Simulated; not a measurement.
Troubleshooting the program: a failed run on the (100) slab of BaF2 (cut from a parent of space group no. 225; 12 atoms in the cell). The aim is a self-consistent single point with DFT, PBE, plane waves, PAW files.

Cell that was meant: a = 4.3217 Å, b = 6.1118 Å, c = 26.8950 Å, α = 90.00°, β = 90.00°, γ = 135.00°.

Part of the input:

Input:
```yaml
    - { symbol: F, position: [0.500000, 0.000000, 0.644677] }
    - { symbol: F, position: [0.500000, 0.500000, 0.644677] }
kpoints:
  mp_grid: { grid: [5, 5, 1], shift: [1, 1, 0] }
hamiltonian:
  xc: pbe
  pseudopotentials: { paw: { folder: ./paw }, kind: paw }
```

Log, with long lists cut:

```
Error: invalid value for `kpoints.mp_grid.shift`: each number counts steps of the mesh from Γ, half a step is 0.5 and a whole step moves no point: type 0.5 for a flag of 1, and leave whole steps out of any other number: each must be finite and in (-1, 1); got [1, 1, 0]
```

Question: Read the log: what does the program object to, and what is the fix?

Answer: The fault is a mesh shift typed as a flag of 1. The shift is counted in steps of the mesh here, so half a step is 0.5; the flag 1 belongs to another code's convention. To fix it, type 0.5 for half a step, or no shift. The program stopped before any SCF iteration.

An input that runs soundly differs in these lines (not the only fix; some lines may just follow from the change or write a value another way):
```diff
-  mp_grid: { grid: [5, 5, 1], shift: [1, 1, 0] }
+  mp_grid: { grid: [5, 5, 1] }
```

With that input, the run converged in 26 iterations: free energy E − TS (on the zero of these files) -30282.9776 eV; Fermi level (on the code's own zero) -0.58 eV; largest force (vector length) 2.054 eV/Å (DFT, PBE, plane waves, PAW files).

On the sound input: the starting cell comes from a database of computed structures (which also holds hypothetical and non-ambient phases and stackings), without a prior relaxation at this level. The slab is cut from that crystal, and its faces are unrelaxed. It is polar: one face ends on a layer of Ba and the other on a layer of F, so its energy and missing gap don't stand for bulk BaF2 or a stable surface. A dipole correction is on. Its lattice was rescaled in the plane by a random factor within 2.5 % of one. Spin polarisation is off, though cut faces can carry moments; the slab shows no gap. Forces in this geometry exceed 1 eV/Å.
